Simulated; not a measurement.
Start from ScAl$_{3}$ in the Cu3Au type structure (space group Pm-3m, No. 221; a = 4.1059 Å). Axes: x, y, z lie along the cube axes.

The values are results of PBE (PAW; 420 eV plane waves; no spin-orbit coupling), not measurements.

One change was made to it. Results:

| quantity | base | after |
|---|---|---|
| energy relative to the base (free energy F) | 0 meV/atom | +2.9 meV/atom |
| shortest interatomic distance | 2.903 Å | 2.871 Å |
| pressure | 0.0 GPa | 1.6 GPa |
| space group | Pm-3m (No. 221) | P4/mmm (No. 123) |

Name the change that was made.
A) strain tensor (xx, yy, zz, yz, xz, xy) = (−0.04, −0.43, −2.18, +0.42, −0.30, −0.35) %
B) biaxial strain −2.44 %, plane normal [001]
C) biaxial strain −1.12 %, plane normal [001]
D) biaxial strain +0.89 %, plane normal [001]

C, biaxial strain −1.12 %, plane normal [001]. For comparison, the energy relative to the base in the other runs: biaxial strain +0.89 %, plane normal [001] gives +1.8 meV/atom; strain tensor (xx, yy, zz, yz, xz, xy) = (−0.04, −0.43, −2.18, +0.42, −0.30, −0.35) % gives +6.2 meV/atom; biaxial strain −2.44 %, plane normal [001] gives +14 meV/atom.

Relaxations can't break the symmetry they start with, and stability was not tested. No spin polarisation for ScAl3.
